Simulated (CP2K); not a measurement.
Input and output of a self-consistent single point for Ba2As (I4/mmm, 6 atoms in the cell) (CP2K)

Level of theory: PBEsol, GPW, DZVP-MOLOPT-SR-GTH basis, GTH-PBE potentials (GTH_POTENTIALS) (CP2K 2026.2).

Input:

```
&GLOBAL
  PROJECT ba2as
  RUN_TYPE ENERGY_FORCE
  PRINT_LEVEL MEDIUM
&END GLOBAL
&FORCE_EVAL
  METHOD Quickstep
  STRESS_TENSOR ANALYTICAL
  &DFT
    BASIS_SET_FILE_NAME BASIS_MOLOPT
    POTENTIAL_FILE_NAME GTH_POTENTIALS
    &QS
      METHOD GPW
      EPS_DEFAULT 1E-10
    &END QS
    &MGRID
      CUTOFF 500
      REL_CUTOFF 50
      NGRIDS 5
    &END MGRID
    &SCF
      SCF_GUESS ATOMIC
      EPS_SCF 1E-6
      MAX_SCF 100
      ADDED_MOS 9
      &DIAGONALIZATION
        ALGORITHM STANDARD
      &END DIAGONALIZATION
      &MIXING
        METHOD BROYDEN_MIXING
        ALPHA 0.2
        NBUFFER 10
      &END MIXING
      &SMEAR ON
        METHOD MARZARI_VANDERBILT
        SIGMA [eV] 0.2
      &END SMEAR
    &END SCF
    &KPOINTS
      SCHEME MONKHORST-PACK 5 5 5
    &END KPOINTS
    &XC
      &XC_FUNCTIONAL
        &PBE
          PARAMETRIZATION PBESOL
        &END PBE
      &END XC_FUNCTIONAL
    &END XC
    &PRINT
      &MO
        EIGENVALUES T
        OCCUPATION_NUMBERS T
        NDIGITS 8
        FILENAME mo
        &EACH
          QS_SCF 0
        &END EACH
        ADD_LAST NUMERIC
      &END MO
      &MULLIKEN ON
      &END MULLIKEN
    &END PRINT
  &END DFT
  &SUBSYS
    &CELL
      A 9.40748400 0.00000000 0.00000000
      B 6.61004200 6.69388600 0.00000000
      C -8.00876300 -3.34694300 3.62745800
      PERIODIC XYZ
    &END CELL
    &COORD
      Ba       0.69936050    -1.67347150     1.81372900
      Ba      -0.69936050     1.67347150     1.81372900
      Ba       5.20569595     2.17551295     0.00000000
      Ba      10.81183005     4.51837305     0.00000000
      As       2.17838354     0.91036850     0.00000000
      As      13.83914246     5.78351750     0.00000000
    &END COORD
    &KIND Ba
      BASIS_SET DZVP-MOLOPT-SR-GTH
      POTENTIAL GTH-PBE-q10
    &END KIND
    &KIND As
      BASIS_SET DZVP-MOLOPT-SR-GTH
      POTENTIAL GTH-PBE-q5
    &END KIND
  &END SUBSYS
  &PRINT
    &FORCES ON
    &END FORCES
    &STRESS_TENSOR ON
    &END STRESS_TENSOR
  &END PRINT
&END FORCE_EVAL
```

Output, abridged:

```
 GLOBAL| Method name                                                        CP2K
 GLOBAL| Project name                                                      ba2as
 GLOBAL| Run type                                                   ENERGY_FORCE

 CELL| Volume [angstrom^3]:                                           228.430554
 CELL| Vector a [angstrom]:       9.407     0.000     0.000   |a| =     9.407484
 CELL| Vector b [angstrom]:       6.610     6.694     0.000   |b| =     9.407485
 CELL| Vector c [angstrom]:      -8.009    -3.347     3.627   |c| =     9.407484
 CELL| Angle (b,c), alpha [degree]:                                   148.355339
 CELL| Angle (a,c), beta  [degree]:                                   148.355338
 CELL| Angle (a,b), gamma [degree]:                                    45.361085
 CELL| Numerically orthorhombic:                                              NO
 CELL| Periodicity                                                           XYZ

 DFT| Spin restricted Kohn-Sham (RKS) calculation                            RKS
 DFT| Multiplicity                                                             1
 DFT| Number of spin states                                                    1
 DFT| Charge                                                                   0
 DFT| XC density smoothing                                                  NONE
 DFT| XC derivatives                                                          PW

 QS| Method:                                                                 GPW
 QS| Density plane wave grid type                        NON-SPHERICAL FULLSPACE
 QS| Number of grid levels:                                                    5
 QS| Density cutoff [a.u.]:                                                250.0
 QS| Multi grid cutoff [a.u.]: 1) grid level                               250.0
   [... lines left out ...]
 BRILLOUIN| Wavefunction type                                            COMPLEX
 BRILLOUIN| List of Kpoints [2 Pi/Bohr]                                       63
 BRILLOUIN| Number           Weight            X              Y              Z
 BRILLOUIN|     1           0.01600       -0.40000       -0.40000       -0.40000
 BRILLOUIN|     2           0.01600       -0.40000       -0.40000       -0.20000
 BRILLOUIN|     3           0.01600       -0.40000       -0.40000        0.00000
   [... 60 lines left out ...]
 *******************************************************************************

 Extrapolation method: initial_guess

 Re-scaling the density matrix to get the right number of electrons
                  # Electrons              Trace(P)               Scaling factor
                           50                50.000                        1.000

 Number of electrons:                                                         50
 Number of occupied orbitals:                                                 25
 Number of molecular orbitals:                                                34

 Number of orbital functions:                                                 82
 Number of independent orbital functions:                                     82
 SCF WAVEFUNCTION OPTIMIZATION

  Step     Update method      Time    Convergence         Total energy    Change
     1 NoMix/Diag. 0.20E+00      -     1.71029785      -115.5028550462 -1.16E+02
     2 Broy./Diag. 0.20E+00      -     0.05981569      -114.5951929693  9.08E-01
     3 Broy./Diag. 0.20E+00      -     0.10827903      -114.5306377224  6.46E-02
     4 Broy./Diag. 0.20E+00      -     0.02146396      -114.5515566154 -2.09E-02
     5 Broy./Diag. 0.20E+00      -     0.00992843      -114.4360267116  1.16E-01
     6 Broy./Diag. 0.20E+00      -     0.00270404      -114.4469013869 -1.09E-02
     7 Broy./Diag. 0.20E+00      -     0.00238067      -114.4524465869 -5.55E-03
     8 Broy./Diag. 0.20E+00      -     0.00049584      -114.4569913224 -4.54E-03
     9 Broy./Diag. 0.20E+00      -     0.00013279      -114.4589850242 -1.99E-03
    10 Broy./Diag. 0.20E+00      -     0.00014725      -114.4596004107 -6.15E-04
    11 Broy./Diag. 0.20E+00      -     0.00000834      -114.4596733479 -7.29E-05
    12 Broy./Diag. 0.20E+00      -     0.00001982      -114.4594680980  2.05E-04
    13 Broy./Diag. 0.20E+00      -     0.00000066      -114.4594261223  4.20E-05
  *** SCF run converged in    13 steps ***

  Electronic density on regular grids:        -49.9999999999        0.0000000001
  Core density on regular grids:               49.9999999922       -0.0000000078
  Total charge density on r-space grids:       -0.0000000077
  Total charge density g-space grids:          -0.0000000077

  Overlap energy of the core charge distribution:               0.00000000000000
  Self energy of the core charge distribution:               -236.08360422671427
  Core Hamiltonian energy:                                     46.96290970527499
  Hartree energy:                                              92.60814853855646
  Exchange-correlation energy:                                -17.94685058423450
  Smearing free energy correction:                             -0.00002955377353
  Fermi energy:                                                 0.25242728026261

  Total energy:                                              -114.45942612228403

                     Mulliken Population Analysis

 #  Atom  Element  Kind  Atomic population                           Net charge
       1     Ba       1          9.614617                              0.385383
       2     Ba       1          9.614625                              0.385375
       3     Ba       1          9.247883                              0.752117
       4     Ba       1          9.247884                              0.752116
       5     As       2          6.137496                             -1.137496
       6     As       2          6.137495                             -1.137495
 # Total charge                             50.000000                  0.000000

 ENERGY| Total FORCE_EVAL ( QS ) energy [hartree]           -114.459430108535244

 FORCES| Atomic forces [hartree/bohr]
 FORCES|   Atom     x               y               z               |f|
 FORCES|      1  2.39062039E-09 -1.03621274E-08  8.39745625E-09   1.35501299E-08
 FORCES|      2 -7.28163703E-09 -2.22553353E-08 -7.86079261E-09   2.47004908E-08
 FORCES|      3 -1.28019165E-02 -5.35003150E-03 -4.02404512E-08   1.38748659E-02
 FORCES|      4  1.28019486E-02  5.35004712E-03  3.80656458E-08   1.38749015E-02
 FORCES|      5 -6.09442342E-03 -2.54696443E-03  4.15958105E-09   6.60522707E-03
 FORCES|      6  6.09439623E-03  2.54698142E-03 -2.52217369E-09   6.60520853E-03
 FORCES| Sum     1.43529286E-13 -6.06018144E-12 -7.34431799E-13
 FORCES| Total atomic force                                       6.10620912E-12

 STRESS| Analytical stress tensor [bar]
 STRESS|                        x                   y                   z
 STRESS|      x        5.88128653723E+03   6.54065463448E+03  -1.02833847773E-01
 STRESS|      y        6.54065463448E+03  -7.03627282311E+03  -1.96314406818E-02
 STRESS|      z       -1.02833847773E-01  -1.96314406818E-02  -9.76971063357E+03
 STRESS| 1/3 Trace                                            -3.64156563982E+03
```

The run converged in 13 iterations.

The starting cell comes from a database of published, mostly measured structures (it also holds non-ambient and calculated ones), without a prior relaxation at this level. Values carry the incompleteness of an atom-centred basis. The potentials were made for another functional than the one used. The run gives no clean gap (levels at the Fermi energy touch, overlap or are partly filled at this smearing), which alone does not show that the compound is a metal.

Cost on one core of a shared machine: roughly 3 min.
